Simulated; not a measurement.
**Pressure series in LaN**

The reference is LaN in the rock salt structure (space group Fm-3m, No. 225; a = 5.3104 Å; a model cell).

Cell and atoms are relaxed at each pressure.

Level of theory: PBE, PAW, 420 eV (spin-orbit coupling left out).

```
pressure (GPa)  volume per atom (Å³/atom)
--------------  -------------------------
-2                                 19.040
0                                  18.720
0.3                                18.675
0.7                                18.616
1.5                                     ?
3                                  18.286
5                                  18.021
7.5                                17.712
10                                 17.423
```

Task: Fit the third-order Birch–Murnaghan form P(V) = (3B₀/2)[(V₀/V)^(7/3) − (V₀/V)^(5/3)]·[1 + (3/4)(B₀′ − 4)((V₀/V)^(2/3) − 1)] (squares taken in P) to the rows shown and predict the withheld row.

Result: Least squares on the printed values gives V₀ = 18.721 Å³/atom, B₀ = 122 GPa, B₀′ = 3.6; this predicts 18.498 Å³/atom, and the run gives 18.497 Å³/atom, in agreement.

Load acts through the strain it causes; cell and atoms are relaxed under it. Whether these cells are dynamically stable was not tested. No other phases were tried under pressure. The base started in P3_121 and relaxed to Fm-3m at this level. The final runs are not spin-polarised.
